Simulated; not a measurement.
Here is the system:

```
CELL_PARAMETERS angstrom
      3.18893     0.00000     0.00000
     -1.59447     2.76169     0.00000
      0.00000     0.00000     5.19236
ATOMIC_POSITIONS crystal
  Ga 0.66667 0.33333 0.49908
  Ga 0.33333 0.66667 0.99908
  N  0.66667 0.33333 0.87592
  N  0.33333 0.66667 0.37592
```

Space group of this cell: P6_3mc, wurtzite. The cell is taken as given; by r2SCAN its mean pressure is -1.0 GPa.

Level of theory: r2SCAN (plane waves, PAW).

The current runs along the normal of the first two printed vectors; no spin-orbit coupling. Scaled by the factor s: both lengths across the current (ions clamped). Meshes 12×12×6 and 12×12 across the current in all rows.

```
s     mean pressure (GPa)  slowest mid-gap decay constant κ (1/Å)
----  -------------------  --------------------------------------
0.98                  7.6                                       ?
1.00                 -1.0                                   0.155
1.02                 -7.9                                   0.142
```

**Question.** Take the slope of the slowest mid-gap decay constant κ against ln s from the two given rows, extrapolate to s = 0.98, and say what the run there gives.

**Answer.** Slope = (0.142 − 0.155) / ln 1.02 = -0.656 1/Å. The line gives 0.155 + (-0.656) × ln 0.98 = 0.168 1/Å. The run gives 0.166 1/Å, 0.002 1/Å under the line, 17 % of the predicted step.
